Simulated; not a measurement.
Results of r²SCAN (plane waves, PAW) for ScAlMgO4 (R3m, No. 160, 7 atoms in the cell; start mp-1221961).

The input as run:

Input:
```yaml
crystal:
  lattice:
    - [1.620103832, 0.9353673835, 8.2728405404]
    - [-1.620103832, 0.9353673835, 8.2728405404]
    - [0.0, -1.8707347671, 8.2728405404]
  atoms:
    - { symbol: Mg, position: [0.2169704516, 0.2169704516, 0.2169704516] }
    - { symbol: Sc, position: [0.0044445638, 0.0044445638, 0.0044445638] }
    - { symbol: Al, position: [0.7868396075, 0.7868396075, 0.7868396075] }
    - { symbol: O, position: [0.1210142708, 0.1210142708, 0.1210142708] }
    - { symbol: O, position: [0.8619663925, 0.8619663925, 0.8619663925] }
    - { symbol: O, position: [0.2966627182, 0.2966627182, 0.2966627182] }
    - { symbol: O, position: [0.7123929955, 0.7123929955, 0.7123929955] }
basis:
  ecutwfc: 560
  ecutrho_ratio: 4
  xc_grid: 3
kpoints:
  mp_grid: { grid: [12, 12, 12] }
  band_path:
    path:
      - [0.0, 0.0, 0.0]
      - [-0.166667, -0.166667, -0.166667]
      - [-0.333333, -0.333333, -0.333333]
      - [-0.5, -0.5, -0.5]
      - [-0.5, -0.472932, -0.527068]
      - [-0.5, -0.445865, -0.554135]
      - [-0.5, -0.418797, -0.581203]
      - [-0.5, -0.39173, -0.60827]
      - [-0.5, -0.364662, -0.635338]
      - [-0.5, -0.337595, -0.662405]
      - [-0.5, -0.310527, -0.689473]
      - [-0.5, -0.283459, -0.716541]
      - [-0.5, -0.256392, -0.743608]
      - [-0.5, -0.229324, -0.770676]
      - [-0.5, -0.202257, -0.797743]
      - [-0.5, -0.175189, -0.824811]
      - [-0.175189, 0.175189, -0.5]
      - [-0.145991, 0.145991, -0.5]
      - [-0.116793, 0.116793, -0.5]
      - [-0.087595, 0.087595, -0.5]
      - [-0.058396, 0.058396, -0.5]
      - [-0.029198, 0.029198, -0.5]
      - [0.0, 0.0, -0.5]
      - [0.0, 0.0, -0.454545]
      - [0.0, 0.0, -0.409091]
      - [0.0, 0.0, -0.363636]
      - [0.0, 0.0, -0.318182]
      - [0.0, 0.0, -0.272727]
      - [0.0, 0.0, -0.227273]
      - [0.0, 0.0, -0.181818]
      - [0.0, 0.0, -0.136364]
      - [0.0, 0.0, -0.090909]
      - [0.0, 0.0, -0.045455]
      - [0.0, 0.025969, -0.025969]
      - [0.0, 0.051938, -0.051938]
      - [0.0, 0.077906, -0.077906]
      - [0.0, 0.103875, -0.103875]
      - [0.0, 0.129844, -0.129844]
      - [0.0, 0.155813, -0.155813]
      - [0.0, 0.181782, -0.181782]
      - [0.0, 0.20775, -0.20775]
      - [0.0, 0.233719, -0.233719]
      - [0.0, 0.259688, -0.259688]
      - [0.0, 0.285657, -0.285657]
      - [0.0, 0.311626, -0.311626]
      - [0.0, 0.337595, -0.337595]
      - [-0.337595, 0.0, -0.662405]
      - [-0.370076, 0.0, -0.629924]
      - [-0.402557, 0.0, -0.597443]
      - [-0.435038, 0.0, -0.564962]
      - [-0.467519, 0.0, -0.532481]
      - [-0.5, 0.0, -0.5]
      - [-0.454545, 0.0, -0.454545]
      - [-0.409091, 0.0, -0.409091]
      - [-0.363636, 0.0, -0.363636]
      - [-0.318182, 0.0, -0.318182]
      - [-0.272727, 0.0, -0.272727]
      - [-0.227273, 0.0, -0.227273]
      - [-0.181818, 0.0, -0.181818]
      - [-0.136364, 0.0, -0.136364]
      - [-0.090909, 0.0, -0.090909]
      - [-0.045455, 0.0, -0.045455]
    npoints: 1
hamiltonian:
  xc: r2scan
  dispersion: none
  pseudopotentials: { kind: paw }
scf:
  occupations: { method: fermi_dirac, width: 0.01 }
  convergence: { dr2_threshold: 0.0000000007 }
output:
  forces: true
  stress: true
  eigenvalues: true
  write_bands: true
```

From the output:

```
Crystal: 7 atoms, lattice volume = 75.220 Å³
Basis set: ecut = 560 eV, 2299 PW (Γ), FFT grids on a1−a3, a2−a3, a3, exchange–correlation on 81×81×216 points (27 copies of the dense FFT grid, shifted against one another)
Bands: 31, of which v1, the nominal top of the filled ones, is band 24 counted from 1 (23 counted from 0)
Symmetry: 6 space group operations
Space group: R3m (ITA 160), of the structure as read, at distance tolerance 4.2e-5 Å
k-points: 189 of 1728 (time reversal used)
Functional: x = r2scan, c = r2scan; τ floored in thin density (d = 2e-4 eV/Å³)
SCF iter   1: F=—  HF=-6894.779903 eV  |F-HF|=—  |Δ(HF+E_count)|=         —  Δρ=1.24e-2  dr2=1.22e-1  dr2_τ=3.50e-1
SCF iter   2: F=—  HF=-6895.002547 eV  |F-HF|=—  |Δ(HF+E_count)|=   2.23e-1  Δρ=5.81e-3  dr2=1.44e-2  dr2_τ=3.10e-3
  ...
SCF iter   9: F=—  HF=-6895.000696 eV  |F-HF|=—  |Δ(HF+E_count)|=   7.68e-9  Δρ=3.04e-6  dr2=5.65e-9  dr2_τ=7.03e-10
SCF iter  10: F=-6895.000696 eV  HF=-6895.000696 eV  |F-HF|=3.28e-10  |Δ(HF+E_count)|=  7.12e-10  Δρ=1.04e-6  dr2=6.07e-10  dr2_τ=9.69e-11
SCF 1 converged in 10 iterations: F = -6895.000696 eV  dr2 = 6.07e-10
SCF converged after 10 iterations
Free energy (F): -6895.000696 eV
Internal energy: -6895.000696 eV  (E = F + TS)
E sigma→0 (E₀):  -6895.000696 eV
Fermi energy:    9.386354 eV
--- Forces (eV/Å), atoms counted from 1 ---
  atom   1  Mg     0.00000000    -0.00000000     0.00061947
  atom   2  Sc    -0.00000000    -0.00000000     0.00044717
  atom   3  Al    -0.00000000    -0.00000000     0.00105007
  atom   4  O      0.00000000     0.00000000    -0.00046553
  atom   5  O      0.00000000     0.00000000    -0.00165091
  atom   6  O     -0.00000000     0.00000000    -0.00141133
  atom   7  O      0.00000000     0.00000000    -0.00016615
--- Stress (GPa, compression-positive) ---
        0.007594       0.000000      -0.000000
        0.000000       0.007594       0.000000
       -0.000000       0.000000      -0.012650
  P = ⅓ Tr σ = 0.0008 GPa (0.008 kbar)
```

The PAW data were made under PBE.

Computing time: about 70 core-seconds (a rough figure).

A start named mp-… is a Materials Project structure, which need not be a measured phase.
